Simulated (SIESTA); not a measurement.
# Input and output of a self-consistent single point for InI (Cmcm, 4 atoms in the cell) (SIESTA)

Computed with GGA PBEsol, numerical atomic orbitals TZP, PseudoDojo PBEsol standard norm-conserving potentials (rewritten from UPF to PSML) in SIESTA 5.4.2.

Input as run:

```
# files in the folder: In.psml I.psml (PseudoDojo PBEsol standard)
SystemName  InI
SystemLabel ini

NumberOfAtoms                4
NumberOfSpecies              2
%block ChemicalSpeciesLabel
  1 49 In
  2 53 I
%endblock ChemicalSpeciesLabel
LatticeConstant              6.876352 Ang
%block LatticeVectors
     0.353402502   -0.935471308    0.000000000
     0.353402502    0.935471308    0.000000000
     0.000000000    0.000000000    0.702936673
%endblock LatticeVectors
AtomicCoordinatesFormat      Bohr
%block AtomicCoordinatesAndAtomicSpecies
     4.592261250    2.510681437    2.283563946  1
     4.592261250   -2.510681437    6.850691839  1
     4.592261250    8.603952363    2.283563946  2
     4.592261250   -8.603952363    6.850691839  2
%endblock AtomicCoordinatesAndAtomicSpecies

XC.functional                GGA
XC.authors                   PBEsol
PAO.BasisSize                TZP
PAO.EnergyShift              0.005 Ry
MeshCutoff                   300 Ry
%block kgrid.MonkhorstPack
    4   0   0  0.0
    0   4   0  0.0
    0   0   4  0.0
%endblock kgrid.MonkhorstPack
OccupationFunction           FD
ElectronicTemperature        580.23 K

MaxSCFIterations             150
SCF.Mixer.Method             Broyden
SCF.Mixer.Weight             0.1
SCF.Mixer.History            8
SCF.DM.Tolerance             1.0E-04
Diag.ParallelOverK           true
WriteForces                  true
Charge.Mulliken              end
```

The program printed (abridged):

```
reinit: Reading from file input.fdf

reinit: System Name: InI
reinit: System Label: ini

coor:   Atomic-coordinates input format  =     Cartesian coordinates
coor:                                            (in Bohr units)

siesta: Atomic coordinates (Bohr) and species
siesta:      4.59226   2.51068   2.28356  1        1
siesta:      4.59226  -2.51068   6.85069  1        2
siesta:      4.59226   8.60395   2.28356  2        3
siesta:      4.59226  -8.60395   6.85069  2        4

siesta: System type = bulk

initatomlists: Number of atoms, orbitals, and projectors:      4    78   100

siesta: ******************** Simulation parameters ****************************
redata: Spin configuration                          = none
redata: Time-Reversal Symmetry                      = T
redata: Number of Atomic Species                    =        2
redata: Mesh Cutoff                                 =   300.0000 Ry
redata: Net charge of the system                    =     0.0000 |e|
redata: Min. number of SCF Iter                     =        0
redata: Max. number of SCF Iter                     =      150
redata: SCF convergence failure will abort job
redata: SCF mix quantity                            = Hamiltonian
redata: Mix DM or H after convergence               =   F
redata: Recompute H after scf cycle                 =   F
redata: Mix DM in first SCF step                    =   T
redata: No kicks to SCF
redata: DM Mixing Weight for Kicks                  =     0.5000
redata: Require Harris convergence for SCF          =   F
redata: Harris energy tolerance for SCF             =     0.000100 eV
redata: Require DM convergence for SCF              =   T
redata: DM tolerance for SCF                        =     0.000100
redata: Require EDM convergence for SCF             =   F
redata: EDM tolerance for SCF                       =     0.001000 eV
redata: Require H convergence for SCF               =   T
   [... lines left out ...]
diag: Parallel distribution                         =     1 x     1
diag: Used triangular part                          = Lower
diag: Absolute tolerance                            =  0.100E-15
diag: Orthogonalization factor                      =  0.100E-05
diag: Memory factor                                 =  1.0000

superc: Internal auxiliary supercell:     5 x     5 x     5  =     125
superc: Number of atoms, orbitals, and projectors:    500   9750  12500

                        Single-point calculation

superc: Internal auxiliary supercell:     5 x     5 x     5  =     125
superc: Number of atoms, orbitals, and projectors:    500   9750  12500

outcell: Unit cell vectors (Ang):
        2.430120   -6.432630    0.000000
        2.430120    6.432630    0.000000
        0.000000    0.000000    4.833640

outcell: Cell vector modules (Ang)   :    6.876352    6.876352    4.833640
outcell: Cell angles (23,13,12) (deg):     90.0000     90.0000    138.6089
outcell: Cell volume (Ang**3)        :    151.1195
new_DM -- step:     1
Initializing Density Matrix...

Attempting to read DM from file... Failed...
DM filled with atomic data:

InitMesh: MESH = 72 x 72 x 90 = 466560
InitMesh: Mesh cutoff (required, used) =   300.000   346.250 Ry

stepf: Fermi-Dirac step function
        iscf     Eharris(eV)        E_KS(eV)     FreeEng(eV)     dDmax    Ef(eV) dHmax(eV)
   scf:    1    -4316.281182    -4313.296899    -4313.296899  0.848513 -3.771588  2.852609
   scf:    2    -4313.476655    -4313.388958    -4313.388958  0.022163 -3.813831  2.385616
   scf:    3    -4313.671392    -4313.569066    -4313.569066  0.079696 -3.995941  0.351760
   scf:    4    -4313.582548    -4313.576363    -4313.576363  0.008905 -4.023991  0.188465
   scf:    5    -4313.579633    -4313.578299    -4313.578299  0.008958 -4.052133  0.016457
   scf:    6    -4313.578363    -4313.578340    -4313.578340  0.001102 -4.056165  0.006316
   scf:    7    -4313.578346    -4313.578343    -4313.578343  0.000229 -4.056635  0.004170
   scf:    8    -4313.578350    -4313.578347    -4313.578347  0.000153 -4.056257  0.002655
   scf:    9    -4313.578349    -4313.578348    -4313.578348  0.000102 -4.056458  0.001766
   scf:   10    -4313.578349    -4313.578348    -4313.578348  0.000106 -4.056500  0.000976
   scf:   11    -4313.578349    -4313.578349    -4313.578349  0.000034 -4.056359  0.000778
SCF Convergence by DM+H criterion
max |DM_out - DM_in|         :     0.0000344811
max |H_out - H_in|      (eV) :     0.0007782014
SCF cycle converged after 11 iterations

Using DM_out to compute the final energy and forces

siesta: E_KS(eV) =            -4313.5783

siesta: E_KS - E_eggbox =     -4313.5783

siesta: Atomic forces (eV/Ang):
     1   -0.000000    0.018158   -0.000000
     2    0.000000   -0.018158   -0.000000
     3    0.000000    0.076364    0.000000
     4    0.000000   -0.076364   -0.000000
   Tot   -0.000000    0.000000   -0.000000
   Max    0.076364
   Res    0.032045    sqrt( Sum f_i^2 / 3N )
   Max    0.076364    constrained

Stress tensor Voigt[x,y,z,yz,xz,xy] (kbar):       12.69        8.96       11.28       -0.00       -0.00       -0.00
(Free)E + p*V (eV/cell)    -4314.6137
Target enthalpy (eV/cell)    -4313.5783

siesta: Program's energy decomposition (eV):
siesta: Ebs     =      -556.337457
siesta: Eions   =      5547.220294
siesta: Ena     =       755.726187
siesta: Ekin    =      2434.085123
siesta: Enl     =      -688.246657
siesta: Eso     =         0.000000
siesta: Edftu   =         0.000000
siesta: DEna    =        21.864676
siesta: DUscf   =         0.384235
siesta: DUext   =         0.000000
siesta: Ex      =     -1197.525443
siesta: Ec      =       -92.646177
siesta: Exc     =     -1290.171620
siesta: Eharris =     -4313.578349
siesta: Etot    =     -4313.578349
siesta: FreeEng =     -4313.578349

siesta: Atomic forces (eV/Ang):
siesta:      1   -0.000000    0.018158   -0.000000
siesta:      2    0.000000   -0.018158   -0.000000
siesta:      3    0.000000    0.076364    0.000000
siesta:      4    0.000000   -0.076364   -0.000000
siesta: ----------------------------------------
siesta:    Tot   -0.000000    0.000000   -0.000000

siesta: Stress tensor (static) (eV/Ang**3):
siesta:     0.007921   -0.000000   -0.000000
siesta:    -0.000000    0.005595   -0.000000
siesta:    -0.000000   -0.000000    0.007038

siesta: Cell volume =        151.119528 Ang**3

siesta: Pressure (static):
siesta:                Solid            Molecule  Units
   [... lines left out ...]
siesta:         -10.97665641        -13.60464046  kBar
   [... lines left out ...]
               5px     5py     5pz     5px     4dxy    4dyz    4dz2    4dxz
               4dx2-y2 5dxy    5dyz    5dz2    5dxz    5dx2-y2
   1 13.426   1.463  -0.159   0.474   0.277   0.253   0.263  -0.048  -0.005
             -0.015   0.146   0.073   0.066   2.003   2.001   2.004   2.002

              2.002   0.091   0.115   0.085   0.196   0.139
   2 13.426   1.463  -0.159   0.474   0.277   0.253   0.263  -0.048  -0.005
             -0.015   0.146   0.073   0.066   2.003   2.001   2.004   2.002

              2.002   0.091   0.115   0.085   0.196   0.139

Species: I
Atom  Qatom  Qorb
               5s      5s      5s      5py     5pz     5px     5py     5pz
               5px     5py     5pz     5px     5Pdxy   5Pdyz   5Pdz2   5Pdxz
               5Pdx2-y2
   3  6.574   1.477  -0.052   0.366   1.231   1.221   1.243  -0.025  -0.018
             -0.005   0.365   0.375   0.331   0.010   0.007   0.008   0.023

              0.016
   4  6.574   1.477  -0.052   0.366   1.231   1.221   1.243  -0.025  -0.018
             -0.005   0.365   0.375   0.331   0.010   0.007   0.008   0.023

              0.016

mulliken: Qtot =       40.000

Mulliken Atomic Populations:
Atom #   charge [q] valence [e]  Species
     1    -0.426437   13.426437  In
     2    -0.426437   13.426437  In
     3     0.426437    6.573563  I
     4     0.426437    6.573563  I
 Total     0.000000
```

The run converged in 11 iterations.

The starting cell comes from a database of computed structures (which also holds hypothetical and non-ambient phases and stackings), without a prior relaxation at this level. Values carry the incompleteness of an atom-centred basis.

Cost on one core of a shared machine: roughly 60 s.
